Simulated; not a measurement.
Base system: AgCl in the rock salt structure (space group Fm-3m, No. 225; a = 5.611 Å). Axes: x, y, z lie along the cube axes.

Level of theory: Kohn–Sham DFT with the PBE functional, run with PAW and 420 eV plane waves, scalar-relativistic without spin-orbit coupling.

Base values:

| Property | Result |
|---|---|
| Pressure | 0.00 GPa |
| Band gap | 0.92 eV |

The change: biaxial strain +1.67 %, plane normal [111], relaxed out of plane (Cartesian); in-plane vectors clamped, the third vector and the atoms free.

Q: Estimate the effect on the pressure, out-of-plane strain and band gap.

A: The pressure (mean of the normal stresses, compression positive) goes from zero to -0.35 GPa; the out-of-plane strain amounts to -2.51 %; the band gap shrinks by 0.03 eV to 0.89 eV.

Whether these cells are dynamically stable was not tested.
